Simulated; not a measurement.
Impurities on the Cu site of fcc Cu. The bounds on chemical potentials count only the phases computed here; "not settled" covers levels within 0.1 eV of a band edge and carriers that are partly localised.

These are PBE, PAW (plane waves to 420 eV) values and carry that method's errors. Set-up: 32-site cell; 6×6×6 shifted k-points; no spin–orbit coupling; no Hubbard U; finite-size errors of tenths of an eV; the relaxation kept the symmetry of the starting site.

```json
[
 {"impurity": "Pd", "neighbours in the neutral state (Å)": "Cu 2.60, Cu 2.60, Cu 2.60, Cu 2.60, Cu 2.60, Cu 2.60, Cu 2.60, Cu 2.60 (the shell may go on)", "moment (μB)": "not spin-polarised", "E_f of the neutral state (eV; limit and bounding phases)": "-0.31 (elements)"},
 {"impurity": "Ru", "neighbours in the neutral state (Å)": "Cu 2.59, Cu 2.59, Cu 2.59, Cu 2.59, Cu 2.59, Cu 2.59, Cu 2.59, Cu 2.59 (the shell may go on)", "moment (μB)": "not spin-polarised", "E_f of the neutral state (eV; limit and bounding phases)": "0.99 (elements)"},
 {"impurity": "Cl", "neighbours in the neutral state (Å)": "Cu 2.63, Cu 2.63, Cu 2.63, Cu 2.63, Cu 2.63, Cu 2.63, Cu 2.63, Cu 2.63 (the shell may go on)", "moment (μB)": "not spin-polarised", "E_f of the neutral state (eV; limit and bounding phases)": "1.66 (elements)"},
 {"impurity": "Mn", "neighbours in the neutral state (Å)": "Cu 2.58, Cu 2.58, Cu 2.58, Cu 2.58, Cu 2.58, Cu 2.58, Cu 2.58, Cu 2.58 (the shell may go on)", "moment (μB)": "4.0", "E_f of the neutral state (eV; limit and bounding phases)": "0.39 (elements; Mn taken as an fcc-type layered antiferromagnet, not its stable α phase)"},
 {"impurity": "In", "neighbours in the neutral state (Å)": "Cu 2.64, Cu 2.64, Cu 2.64, Cu 2.64, Cu 2.64, Cu 2.64, Cu 2.64, Cu 2.64 (the shell may go on)", "moment (μB)": "not spin-polarised", "E_f of the neutral state (eV; limit and bounding phases)": "0.46 (elements)"},
 {"impurity": "Al", "neighbours in the neutral state (Å)": "Cu 2.58, Cu 2.58, Cu 2.58, Cu 2.58, Cu 2.58, Cu 2.58, Cu 2.58, Cu 2.58 (the shell may go on)", "moment (μB)": "not spin-polarised", "E_f of the neutral state (eV; limit and bounding phases)": "0.04 (AlCu3 (Pmmn))"},
 {"impurity": "P", "neighbours in the neutral state (Å)": "Cu 2.57, Cu 2.57, Cu 2.57, Cu 2.57, Cu 2.57, Cu 2.57, Cu 2.57, Cu 2.57 (the shell may go on)", "moment (μB)": "not spin-polarised", "E_f of the neutral state (eV; limit and bounding phases)": "0.12 (elements)"}
]
```
